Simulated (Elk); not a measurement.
Checking a run of Elk on InSb (F-43m, 2 atoms in the cell). The aim is a self-consistent single point with DFT, PBE, all-electron FP-LAPW, Elk's shipped species files, LAPW+lo basis.

Input as run:

```
tasks
  0

xctype
  20

rgkmax
  7.5

gmaxvr
  16.0

nxoapwlo
  1

rmtscf
  0.97

stype
  1

swidth
  1e-06

maxscl
  80

avec
    0.0000000000    6.1734725772    6.1734725772
    6.1734725772    0.0000000000    6.1734725772
    6.1734725772    6.1734725772    0.0000000000

sppath
  './'

atoms
  2
  'In.in'
  1
  0.0000000000  0.0000000000  0.0000000000    0.0 0.0 0.0
  'Sb.in'
  1
  0.2500000000  0.2500000000  0.2500000000    0.0 0.0 0.0

ngridk
  7 7 7
```

Log, with long lists cut:

```
│ Elk code version 10.2.4 │

All units are atomic (Hartree, Bohr, etc.)

│ Ground-state run starting from atomic densities │

Lattice vectors :
   0.000000000       6.173472577       6.173472577
   6.173472577       0.000000000       6.173472577
   6.173472577       6.173472577       0.000000000

   [... lines left out ...]
Radial integration step length :    4

G-vector grid sizes :     45    45    45
Number of G-vectors :    32647

Maximum angular momentum used for
 APW functions                      :    8
 outer part of muffin-tin           :    6
 inner part of muffin-tin           :    1

Total nuclear charge    :   -100.0000000
Total core charge       :    66.00000000
Total valence charge    :    34.00000000
Total excess charge     :    0.000000000
Total electronic charge :    100.0000000

Effective Wigner radius, rₛ :    1.039545060

Number of empty states         :    8
Total number of valence states :   25
Total number of core states    :   66

Total number of local-orbitals :   32

Exchange-correlation functional :     20     0     0
 Perdew-Burke-Ernzerhof, Phys. Rev. Lett. 77, 3865 (1996)
 gradient requirement :    1
 generalised gradient approximation (GGA)

Smearing type :    1
 Methfessel-Paxton order 1, Phys. Rev. B 40, 3616 (1989)
Smearing width :   0.1000000000E-05
Effective electronic temperature (K) :   0.3157750248

Mixing type :    3
 Broyden mixing, J. Phys. A: Math. Gen. 17, L317 (1984)

Kohn-Sham potential initialised from atomic data
│ Self-consistent loop started │
│ Loop number : 1 │
 total energy                :     -12372.9143362
│ Loop number : 2 │
 total energy                :     -12372.9083498
RMS change in Kohn-Sham potential (target) :   0.1159400476     (  0.1000000000E-05)
Absolute change in total energy (target)   :   0.5986432810E-02 (  0.1000000000E-03)
│ Loop number : 3 │
 total energy                :     -12372.7685878
RMS change in Kohn-Sham potential (target) :   0.1124468403     (  0.1000000000E-05)
Absolute change in total energy (target)   :   0.1412585854     (  0.1000000000E-03)
   [... lines left out ...]
Absolute change in total energy (target)   :   0.9154666968E-03 (  0.1000000000E-03)
│ Loop number : 13 │
 total energy                :     -12367.0726511
RMS change in Kohn-Sham potential (target) :   0.4401267676E-06 (  0.1000000000E-05)
Absolute change in total energy (target)   :   0.2605303725E-03 (  0.1000000000E-03)
│ Loop number : 14 │
 total energy                :     -12367.0726516
RMS change in Kohn-Sham potential (target) :   0.2108675982E-06 (  0.1000000000E-05)
Absolute change in total energy (target)   :   0.6464107355E-04 (  0.1000000000E-03)
Convergence targets achieved

│ Loop number : 15 │

Energies :
 Fermi                       :     0.151583864671
 total energy                :     -12367.0726600

Density of states at Fermi energy :    13830.93319
 (states/Hartree/unit cell)

Estimated indirect band gap :   0.1909023983E-01
 from k-point      1 to k-point      4
Estimated direct band gap   :   0.4175316191E-01
 at k-point      2

Charges :
 core                        :    66.00000000
 valence                     :    34.00000000
 interstitial                :    3.930527673
 muffin-tins (core leakage)
  species :    1 (In)
   atom    1                 :    47.20867197     (  0.2031583839E-03)
  species :    2 (Sb)
   atom    1                 :    48.86080036     (  0.1192684983E-02)
 total in muffin-tins        :    96.06947233
 total calculated charge     :    99.99644295
 total charge                :    100.0000000
 error                       :   0.3557049967E-02

│ Self-consistent loop stopped │
```

**Question.** Can these results be used? Check the input.

**Answer.** The total energy can be used, but not the density of states at the Fermi energy. The smearing width (`swidth`) of 1e-06 Ha is almost zero, so levels are filled in a sharp step at the Fermi level. Where levels touch or cross it, this can hinder convergence, and a level lying right there turns the printed density of states into a spike: about 13831 states/Hartree/cell here, against 2.03 with the sound input. The run still converged in 15 iterations, and against the sound input the total energy is nearly the same (within 1 meV/atom).

The sound input it was made from differs as follows (other fixes are possible):
```diff
-  1e-06
+  0.00734986
-  80
+  100
```

With that input, the run converged in 16 iterations: total energy -336525.1924 eV; Fermi level (on the code's own zero) 4.09 eV (DFT, PBE, all-electron FP-LAPW, Elk's shipped species files, LAPW+lo basis).

On the sound input: the starting cell comes from a database of computed structures (which also holds hypothetical and non-ambient phases and stackings), without a prior relaxation at this level. Its lattice was rescaled by a random factor within 2.5 % of one. Spin-orbit coupling is off. Values depend on the basis (sphere radii, cutoffs, local orbitals), which need not be converged. The run gives no clean gap (levels at the Fermi energy touch, overlap or are partly filled at this smearing), which alone does not show that the compound is a metal. The log's line on a gap gives a spacing of levels on this mesh, which the program prints for metals too.
